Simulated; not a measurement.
## How the cohesive energy of NaNbO₃ (P4/mbm, No. 127, 10 atoms in the cell; start mp-4419; a measured phase of this formula has another space group) moves with the method

No measured value is used here.

```tsv
level (code)	value (eV/atom)	cell (Å³/atom)
LDA	7.04	11.48
PBE	5.98	12.22
PBEsol	6.36	11.87
PBE-D3(BJ)	6.21	11.94
r²SCAN	5.94	11.89
r²SCAN+rVV10	6.06	11.78
```

Free atoms are spin-polarised, in the lowest state found; at levels without +SOC their spin–orbit coupling is left out.  LDA, PBE, PBEsol, PBE-D3(BJ), r²SCAN, r²SCAN+rVV10: the relaxation could not lower the start's symmetry, so the cell can be a saddle point above a distorted one. PBEsol: the free atom's electronic state is in doubt. Each level is taken at its own relaxed cell. Cutoffs differ between the levels. The program's density-functional and Hartree–Fock values are scalar-relativistic unless marked +SOC, with PAW data made under PBE.

A start named mp-… is a Materials Project structure, which need not be a measured phase.

The program is an electronic-structure code.
